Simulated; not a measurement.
Starting structure for the (0001) surface of hcp Os, one row in 2 of the top plane missing (bottom of the slab: a bare face, its two planes held).

```xyz
11
Lattice="2.7542 0.0000 0.0000 -2.7542 4.7705 0.0000 0.0000 0.0000 27.0000" Properties=species:S:1:pos:R:3 pbc="T T T"
Os     1.3771     0.7951     8.0669
Os     0.0000     3.1803     8.0669
Os     0.0000     1.5902    10.2401
Os    -1.3771     3.9754    10.2401
Os     1.3771     0.7951    12.4134
Os     0.0000     3.1803    12.4134
Os     0.0000     1.5902    14.5866
Os    -1.3771     3.9754    14.5866
Os     1.3771     0.7951    16.7599
Os     0.0000     3.1803    16.7599
Os    -1.3771     3.9754    18.9331
```

Computed with PBE (plane waves to 420 eV, PAW).

Model: 11-atom slab, 10.9 Å thick at the start, 16x8x1 mesh, Fermi-Dirac 0.1 eV, dipole correction, 4 atoms held, the rest relaxed; held to the start's symmetry, so lower structures may exist; no spin, no spin-orbit, no U. Held atoms (counted from 1): 1, 2, 3, 4.

Q: Which atoms move most when this structure relaxes, how far, and what energy is gained?

A: the energy falls by 0.58 eV. It is one candidate, not shown to be the stable structure of the face. Moves over a fifth of the largest (Å, atoms counted from 1):

| atom | Δx | Δy | Δz |
|---|---|---|---|
| Os11 | 0.00 | 0.18 | -0.30 |
| Os9 | 0.00 | 0.09 | 0.01 |
| Os10 | 0.00 | -0.08 | 0.00 |

Path of the relaxation:

```csv
step,E − E_final (eV),largest force component (eV/Å)
1,0.580,2.799
2,0.126,1.110
3,0.016,0.273
4,0.001,0.121
5,0.000,0.042
6,0.000,0.017
```
